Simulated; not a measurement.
**NaCl, response to strain**

The reference is NaCl in the rock salt structure (space group Fm-3m, No. 225).

```
NaCl
1.0
    0.00000     2.84777     2.84777
    2.84777     0.00000     2.84777
    2.84777     2.84777     0.00000
Na Cl
1 1
Direct
  0.00000   0.00000   0.00000
  0.50000   0.50000   0.50000
```

Cartesian axes are those of the cell as printed.

Strains are applied to the cell and any free atomic positions relax.

All numbers come from Kohn–Sham DFT with the PBE functional, run with PAW and 420 eV plane waves, spin-orbit coupling left out.

Notes on the quantities. energy relative to the base: free energy F.

| uniaxial strain ε_zz (%) | energy relative to the base (meV/atom) |
|---|---|
| -3 | 3.5 |
| -2.5 | 2.4 |
| -2 | 1.5 |
| -1.5 | 0.8 |
| -1 | 0.4 |
| -0.5 | ? |
| 0 | 0.0 |

Q: Fit ΔE = Aε² + Bε³ (ε in %) to the rows shown and predict the withheld row.

A: Least squares on the printed values gives A = 0.348 and B = -0.014 meV/atom (largest residual 0.0 meV/atom); this predicts 0.1 meV/atom, and the run gives 0.1 meV/atom, in agreement.

Stability against distortions was not tested.
